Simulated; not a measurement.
```yaml
crystal:
  lattice:
    - [-5.67433, 5.67582, 5.67699]
    - [5.67519, -5.67378, 5.67581]
    - [5.67767, 5.67712, -5.67495]
  atoms:
    - { symbol: Ge, position: [0.99484, 0.24991, 0.74413] }
    - { symbol: Ge, position: [0.00149, 0.49539, 0.49611] }
    - { symbol: Ge, position: [0.00045, 0.74598, 0.24914] }
    - { symbol: Ge, position: [0.24974, 0.99889, 0.75177] }
    - { symbol: Si, position: [0.99412, 0.99801, 0.99973] }
    - { symbol: Ge, position: [0.24368, 0.24990, 0.49897] }
    - { symbol: Ge, position: [0.24579, 0.50083, 0.25047] }
    - { symbol: Si, position: [0.50680, 0.75625, 0.75809] }
    - { symbol: Si, position: [0.25175, 0.75199, 0.00037] }
    - { symbol: Ge, position: [0.50504, 0.00420, 0.50388] }
    - { symbol: Ge, position: [0.49766, 0.24747, 0.24833] }
    - { symbol: Ge, position: [0.75102, 0.49732, 0.75098] }
    - { symbol: Ge, position: [0.49970, 0.50281, 0.00044] }
    - { symbol: Ge, position: [0.74966, 0.75068, 0.50109] }
    - { symbol: Si, position: [0.75367, 0.00318, 0.24724] }
    - { symbol: Ge, position: [0.75513, 0.24780, 0.99963] }
    - { symbol: Ge, position: [0.24696, 0.50368, 0.99864] }
    - { symbol: Ge, position: [0.25510, 0.74849, 0.75356] }
    - { symbol: Ge, position: [0.25021, 0.00022, 0.50070] }
    - { symbol: Ge, position: [0.50271, 0.25105, 0.99998] }
    - { symbol: Ge, position: [0.24231, 0.24502, 0.24471] }
    - { symbol: Ge, position: [0.49967, 0.50413, 0.74939] }
    - { symbol: Ge, position: [0.49977, 0.75115, 0.50679] }
    - { symbol: Si, position: [0.75171, 0.99756, 0.00124] }
    - { symbol: Ge, position: [0.50274, 0.99626, 0.24655] }
    - { symbol: Si, position: [0.75100, 0.25031, 0.75110] }
    - { symbol: Ge, position: [0.75072, 0.49823, 0.49922] }
    - { symbol: Ge, position: [0.00437, 0.75356, 0.00000] }
    - { symbol: Ge, position: [0.75175, 0.75601, 0.25074] }
    - { symbol: Ge, position: [0.99883, 0.00150, 0.75517] }
    - { symbol: Si, position: [0.99313, 0.24450, 0.49322] }
    - { symbol: Si, position: [0.99850, 0.49769, 0.24866] }
```

The mixing enthalpy is taken against the end members in the diamond type, relaxed in the same cell and mesh.

All values below come from PBE (plane waves to 420 eV, PAW). Spin–orbit coupling is left out; PBE gaps are too small against experiment. Its k-point mesh 3×3×3, Fermi–Dirac width 0.01 eV.

Give the composition and order of this alloy cell, and its volume, bond lengths, mixing enthalpy and gap.

A 32-atom cell of (Si,Ge) started in the diamond structure, site fractions Si 0.250, Ge 0.750, short-range order 0.00 among the nearest mixed sites (0 is random, a negative value favours unlike neighbours), space group P1 at the end.
- volume per atom: 22.86 Å³
- Ge–Ge bonds: 2.484 Å on average, from 2.470 to 2.506 (36)
- Ge–Si bonds: 2.432 Å on average, from 2.415 to 2.454 (24)
- Si–Si bonds: 2.389 Å on average, from 2.383 to 2.394 (4)
- mixing enthalpy per site of the mixed sublattice: 13 meV
- departure of the mean lattice parameter from Vegard's line: -0.2 %
- PBE gap over the mesh and listed points off it: 0.31 eV
